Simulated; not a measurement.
# Mg on the B site (zinc-blende BN host)

Level of theory: PBE, PAW (plane waves to 420 eV). A 2×2×2 supercell of 64 sites was used; the energies come from a 2×2×2 shifted sampling of its zone. Site at the start: the B site. Energies of charged states are corrected for periodic images (point charge plus alignment at distant sites). Dielectric constants: PBE linear response of the host. Host gap at this level: 4.46 eV. These values are not converged in cell size to better than tenths of an eV. Levels are measured in PBE's own, too narrow, gap. Spin–orbit coupling is left out. Each state is the lowest found from its start.

Formation energies E_f are given with the Fermi level at the valence-band maximum. Chemical conditions: B-rich (Δμ(B) = 0.00 eV, Δμ(Mg) = -0.70 eV, bounded by MgB4 (Pnma); only phases computed here count, gases as isolated molecules at 0 K). Reference phases: B: alpha boron, Mg: hcp Mg.

| charge | moment (μB) | largest move off a lattice site (Å) | image correction with alignment (eV) | E_f, B-rich (eV) |
|---|---|---|---|---|
| +1† | not spin-polarised | 0.27 | 0.41 | – |
| 0† | 1.0 | 0.26 | 0.00 | 7.41 |
| −1 | not spin-polarised | 0.25 | 0.12 | 7.91 |

† Not settled in this cell, so no level is given: charge +1: a level filled in part, carriers not clearly localised, level within 0.1 eV of a band edge or past it; charge 0: a level filled in part, carriers not clearly localised.

Flagged in the runs: a doubtful potential alignment.
